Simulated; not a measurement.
A structure of (SrTiO3)2/(BaTiO3)4 cubic perovskite (001) superlattice on SrTiO3 (BaTiO3 held in this type, which need not be the stable form; untilted and non-polar, as the cell's symmetry holds it, where a distortion can lie lower) off equilibrium:

```
CELL_PARAMETERS angstrom
      3.93647     0.00000     0.00000
      0.00000     3.93647     0.00000
      0.00000     0.00000    24.29824
ATOMIC_POSITIONS crystal
  Sr 0.00000 0.00000 0.00000
  O  0.50000 0.50000 0.00000
  Ti 0.50000 0.50000 0.08100
  O  0.50000 0.00000 0.08100
  O  0.00000 0.50000 0.08100
  Sr 0.00000 0.00000 0.16201
  O  0.50000 0.50000 0.16201
  Ti 0.50000 0.50000 0.24301
  O  0.50000 0.00000 0.24301
  O  0.00000 0.50000 0.24301
  Ba 0.00000 0.00000 0.32751
  O  0.50000 0.50000 0.32751
  Ti 0.50000 0.50000 0.41201
  O  0.50000 0.00000 0.41201
  O  0.00000 0.50000 0.41201
  Ba 0.00000 0.00000 0.49651
  O  0.50000 0.50000 0.49651
  Ti 0.50000 0.50000 0.58100
  O  0.50000 0.00000 0.58100
  O  0.00000 0.50000 0.58100
  Ba 0.00000 0.00000 0.66550
  O  0.50000 0.50000 0.66550
  Ti 0.50000 0.50000 0.75000
  O  0.50000 0.00000 0.75000
  O  0.00000 0.50000 0.75000
  Ba 0.00000 0.00000 0.83450
  O  0.50000 0.50000 0.83450
  Ti 0.50000 0.50000 0.91900
  O  0.50000 0.00000 0.91900
  O  0.00000 0.50000 0.91900
```

Calculation: PBE (plane waves to 420 eV, PAW). No spin–orbit coupling; the runs are not spin-polarised. Its k-point mesh 6×6×1, Fermi–Dirac width 0.01 eV.

Problem. What forces act on the atoms (eV/Å, in the order given), and what is the pressure?

Solution. 
| atom | Fx | Fy | Fz |
|---|---|---|---|
| Sr1 | 0.000 | 0.000 | -0.053 |
| O2 | 0.000 | 0.000 | -0.101 |
| Ti3 | 0.000 | 0.000 | 0.000 |
| O4 | 0.000 | 0.000 | 0.000 |
| O5 | 0.000 | 0.000 | 0.000 |
| Sr6 | 0.000 | 0.000 | 0.053 |
| O7 | 0.000 | 0.000 | 0.101 |
| Ti8 | 0.000 | 0.000 | 0.288 |
| O9 | 0.000 | 0.000 | -0.216 |
| O10 | 0.000 | 0.000 | -0.216 |
| Ba11 | 0.000 | 0.000 | 0.051 |
| O12 | 0.000 | 0.000 | 0.091 |
| Ti13 | 0.000 | 0.000 | -0.013 |
| O14 | 0.000 | 0.000 | -0.005 |
| O15 | 0.000 | 0.000 | -0.005 |
| Ba16 | 0.000 | 0.000 | 0.003 |
| O17 | 0.000 | 0.000 | 0.005 |
| Ti18 | 0.000 | 0.000 | 0.000 |
| O19 | 0.000 | 0.000 | 0.000 |
| O20 | 0.000 | 0.000 | 0.000 |
| Ba21 | 0.000 | 0.000 | -0.003 |
| O22 | 0.000 | 0.000 | -0.005 |
| Ti23 | 0.000 | 0.000 | 0.013 |
| O24 | 0.000 | 0.000 | 0.005 |
| O25 | 0.000 | 0.000 | 0.005 |
| Ba26 | 0.000 | 0.000 | -0.051 |
| O27 | 0.000 | 0.000 | -0.091 |
| Ti28 | 0.000 | 0.000 | -0.288 |
| O29 | 0.000 | 0.000 | 0.216 |
| O30 | 0.000 | 0.000 | 0.216 |

Pressure: 2.61 GPa.
